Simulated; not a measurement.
## Ta with two functionals, Ta → Fe

The parent structure is Ta in the bcc (W type) structure (space group Im-3m, No. 229; a = 3.320 Å).

(Cell as relaxed with PBE.)

Levels (PAW, earlier PAW set): PBE (420 eV, spin-orbit coupling left out); PBEsol (420 eV, no spin-orbit coupling).

Each level relaxes its own structure.

| base | PBE | PBEsol |
|---|---|---|
| volume per atom | 18.29 Å³ | 17.67 Å³ |
| lattice parameter a | 3.320 Å | 3.282 Å |
| band gap | zero | zero |

Perturbation: Fe takes the place of Ta on all its sites, then cell and atoms are relaxed.

| quantity | PBE | PBEsol |
|---|---|---|
| band gap | zero | … |
| shortest interatomic distance | 2.452 Å | … |
| largest site moment | 2.22 μB | … |

Problem. Given the PBE results, estimate those of PBEsol.

Solution. 
- band gap, PBEsol: zero
- shortest interatomic distance, PBEsol: 2.413 Å
- largest site moment, PBEsol: 2.12 μB

PBE's shortest interatomic distance lies 0.039 Å above PBEsol's (1.6 %); PBE's largest site moment lies 0.10 μB above PBEsol's; the two agree on the band gap. Neither level is exact; PBEsol is the comparison here, not a measurement.

Other magnetic orders, which the real material may have, were not ruled out. Whether these cells are dynamically stable was not tested. Spin-polarised in the final run: PBE Fe and PBEsol Fe; the other runs are not.
